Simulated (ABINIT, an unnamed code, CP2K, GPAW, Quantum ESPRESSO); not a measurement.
# One structure in several programs: ZnGa2Te4 (I-4, 7 atoms in the cell)

Self-consistent single point.

```yaml
crystal:
  lattice:
    - [-2.98221, 2.98221, 5.91281]
    - [2.98221, -2.98221, 5.91281]
    - [2.98221, 2.98221, -5.91281]
  atoms:
    - { symbol: Zn, position: [0.00000, 0.00000, 0.00000] }
    - { symbol: Ga, position: [0.50000, 0.50000, 0.00000] }
    - { symbol: Ga, position: [0.25000, 0.75000, 0.50000] }
    - { symbol: Te, position: [0.39751, 0.89436, 0.02697] }
    - { symbol: Te, position: [0.10564, 0.13261, 0.50315] }
    - { symbol: Te, position: [0.86739, 0.37054, 0.97303] }
    - { symbol: Te, position: [0.62946, 0.60249, 0.49685] }
```

Shared settings, as the unnamed code writes them: kpoints.mp_grid.grid = 3 3 3; scf.occupations.method = fixed. Potentials and cutoffs stand in the table.

| code | model | pressure (GPa) | largest force (eV/Å) | gap on the mesh (eV) | cutoff |
|---|---|---|---|---|---|
| unnamed code | PBEsol, PAW files made with PBE | 0.18 | 0.215 | 1.132 | 420 eV |
| CP2K | PBEsol, GPW, DZVP-MOLOPT-SR-GTH basis, GTH-PBE potentials (GTH_POTENTIALS) | 1.48 | 0.387 | 1.091 | grid 600 Ry |
| Quantum ESPRESSO | PBEsol, SSSP 1.1.2 precision (PBE) pseudopotentials | 0.39 | 0.264 | 1.127 | 85 Ry |
| ABINIT | PBEsol, PAW (JTH v2.0 PBE PAW, files made for PBE) | 0.33 | 0.247 | 1.125 | 60 Ry |
| GPAW | PBEsol, GPAW PAW datasets PBEsol (made by gpaw-setup) | 0.17 | 0.226 | 1.138 | 800 eV |

Gaps are read on the mesh.

On the unnamed code's run: spin-orbit coupling is off.

The spread over the programs that give each value: pressure within 1.31 GPa; largest force within 0.172 eV/Å; gap on the mesh within 0.047 eV.

CP2K uses small atom-centred bases, whose incompleteness enters pressures, forces and empty levels differently from a plane-wave cutoff. The unnamed code's pressure is given at a fixed set of plane waves, as the other plane-wave codes print theirs; with its correction for the finite basis it is 0.22 GPa. In the pressure, CP2K (by 1.23) lies more than 1 GPa from the median of the plane-wave programs. In the force vectors, CP2K (by 0.151) lies more than 0.08 eV/Å from the median of the plane-wave programs.

The starting cell comes from a database of computed structures (which also holds hypothetical and non-ambient phases and stackings), without a prior relaxation at this level. Its lattice was rescaled by a random factor within 2.5 % of one.

Left out of this page: SIESTA (unsound by tests on forces, stress, charge or solver warnings).

Keys are those of the unnamed code.
